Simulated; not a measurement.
The reference is Fe₄N (space group Pm-3m, No. 221; ferromagnetic; a cell from a computed database, its experimental status unchecked).

```
CELL_PARAMETERS angstrom
      3.68952     0.00000     0.00000
      0.00000     3.68952     0.00000
      0.00000     0.00000     3.68952
ATOMIC_POSITIONS crystal
  Fe 0.00000 0.50000 0.50000
  Fe 0.50000 0.00000 0.50000
  Fe 0.50000 0.50000 0.00000
  Fe 0.00000 0.00000 0.00000
  N  0.50000 0.50000 0.50000
```

All numbers come from PBEsol, without spin-orbit coupling.

One change was made to it. Results:

The band gap stays zero; the magnetic state stays ferromagnetic; the lattice parameter a decreases by 0.0535 Å to 3.636 Å.

**Question.** Which change produced these results?
A) pressure −2 GPa
B) pressure 1.5 GPa
C) pressure 10 GPa
D) pressure 3 GPa
E) pressure 0.7 GPa

**Answer.** C, pressure 10 GPa. For comparison, the lattice parameter a in the other runs: pressure −2 GPa gives 3.704 Å; pressure 1.5 GPa gives 3.680 Å; pressure 3 GPa gives 3.671 Å; pressure 0.7 GPa gives 3.685 Å.

The magnetic state is the one reached from the starting moments; the real material's order can differ, and small cells can't hold many antiferromagnetic ones. Load acts through the strain it causes; cell and atoms are relaxed under it. Stability against distortions was not tested. Competing high-pressure phases were not computed.
